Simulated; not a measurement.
We consider antifluorite Li₂S, described by r²SCAN-D4 (PAW).

Settings: plane-wave cutoff 500 eV, 10×10×10 k mesh, gaussian smearing 0.02 eV, scalar-relativistic PAW data made under PBE.

Cell (relaxed at this level):

```cif
data_Li8S4
_chemical_formula_sum 'Li8 S4'
_space_group_name_H-M_alt 'Fm-3m'
_space_group_IT_number 225
_space_group_name_Hall '-F 4 2 3'
_cell_length_a 5.67122
_cell_length_b 5.67122
_cell_length_c 5.67122
_cell_angle_alpha 90.000
_cell_angle_beta 90.000
_cell_angle_gamma 90.000
loop_
_atom_site_label
_atom_site_type_symbol
_atom_site_symmetry_multiplicity
_atom_site_Wyckoff_symbol
_atom_site_fract_x
_atom_site_fract_y
_atom_site_fract_z
_atom_site_occupancy
Li1 Li 8 c 0.25000 0.25000 0.25000 1
S1 S 4 a 0.00000 0.00000 0.00000 1
```
(The calculation used a cell of 3 atoms; values per cell refer to that cell.)

**Question.** Give the computed band gap.

**Answer.** 
band gap: 3.87 eV (on the SCF k mesh)

Computed values are for the static lattice.

Computing time: around 12 core-seconds (rough).
